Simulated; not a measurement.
## Zone-centre phonon calculation of TiRu (Pm-3m, 2 atoms in the cell) at several settings

```
CELL_PARAMETERS angstrom
      3.07000     0.00000     0.00000
      0.00000     3.07000     0.00000
      0.00000     0.00000     3.07000
ATOMIC_POSITIONS crystal
  Ti 0.50000 0.50000 0.50000
  Ru 0.00000 0.00000 0.00000
```

Base: PBEsol, default PAW files made with PBE run with an electronic-structure code. Its settings: basis.ecutwfc = 420 eV; kpoints.mp_grid.grid = 14 14 14; hamiltonian.xc = pbesol; hamiltonian.pseudopotentials = {kind: paw} (the program's default PAW files); scf.occupations.method = fermi_dirac; scf.occupations.width = 0.05 eV. Starting volume 14.47 Å³ per atom.

Each line gives the change from the base single point and the result:

- hamiltonian.xc: pbesol → lda; phonons.method: default → dfpt [DFT, LDA (PW92), plane waves, default PAW files made with PBE]: zone-centre frequencies (cm⁻¹; negative means imaginary) 0, 0, 0, 205, 205, 205.
- hamiltonian.xc: pbesol → lda; scf.convergence.dr2_threshold: default (1e-11 eV for phonons) → 0.0001 eV; phonons.method: default → dfpt [DFT, LDA (PW92), plane waves, default PAW files made with PBE]: zone-centre frequencies (cm⁻¹; negative means imaginary) 0, 0, 0, 205, 205, 205.

The starting cell comes from a database of published, mostly measured structures (it also holds non-ambient and calculated ones), without a prior relaxation at this level. Spin polarisation is off. In the base run, with a pressure of about -5 GPa the cell is away from its equilibrium volume at this level.

The frequencies belong to this unrelaxed cell. TiRu is a metal, so its modes have no LO-TO splitting. The run with the looser threshold ended far below it, so the equal frequencies don't show that a density converged only to that threshold would do.

Left out of this page: 1 run of the series outside the window shown, repeating another row's setting, or not comparable.

Keys are those of the program.
